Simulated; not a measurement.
(CdSe)7/(HgS)11 zinc blende (110) superlattice on CdSe (CdSe and HgS held in this type, which need not be the stable form)

A (110) superlattice of 7 layers of CdSe and 11 of HgS (both in the zinc blende type), in-plane lattice that of CdSe; the cell holds Cd7Se7Hg11S11 (CdSe and HgS held in this type, which need not be the stable form).

Level of theory: PBE (plane waves to 420 eV, PAW). No spin–orbit coupling; with elements this heavy it can move edges by tenths of an eV. Its k-point mesh 7×5×1, Fermi–Dirac width 0.01 eV.

- period: 37.91 Å
- in-plane lattice vector: 4.382 Å
- strain of bulk HgS held on this lattice, in plane and along the normal: +3.42 and +3.39 %, then -3.04 %
- PBE gap of the superlattice over the mesh and listed points off it: under 0.05 eV, a closing that PBE's small gaps can cause

```
CELL_PARAMETERS angstrom
      4.38166     0.00000     0.00000
      0.00000     6.19481     0.00000
      0.00000     0.00000    37.90779
ATOMIC_POSITIONS crystal
  Cd 0.00000 0.98845 0.99830
  Se 0.50000 0.24029 0.99934
  Cd 0.50000 0.49000 0.05713
  Se 0.00000 0.74057 0.05661
  Cd 0.00000 0.98962 0.11449
  Se 0.50000 0.23962 0.11478
  Cd 0.50000 0.49047 0.17244
  Se 0.00000 0.74031 0.17244
  Cd 0.00000 0.98962 0.23038
  Se 0.50000 0.23962 0.23009
  Cd 0.50000 0.49000 0.28775
  Se 0.00000 0.74057 0.28826
  Cd 0.00000 0.98845 0.34657
  Se 0.50000 0.24029 0.34553
  Hg 0.50000 0.51150 0.40177
  S  0.00000 0.74695 0.40180
  Hg 0.00000 0.01443 0.45558
  S  0.50000 0.24944 0.45597
  Hg 0.50000 0.51434 0.51012
  S  0.00000 0.75028 0.50980
  Hg 0.00000 0.01346 0.56403
  S  0.50000 0.25006 0.56414
  Hg 0.50000 0.51361 0.61831
  S  0.00000 0.75022 0.61824
  Hg 0.00000 0.01345 0.67244
  S  0.50000 0.25008 0.67244
  Hg 0.50000 0.51361 0.72656
  S  0.00000 0.75022 0.72663
  Hg 0.00000 0.01346 0.78084
  S  0.50000 0.25006 0.78073
  Hg 0.50000 0.51434 0.83475
  S  0.00000 0.75028 0.83507
  Hg 0.00000 0.01443 0.88929
  S  0.50000 0.24944 0.88891
  Hg 0.50000 0.51150 0.94310
  S  0.00000 0.74695 0.94307
```
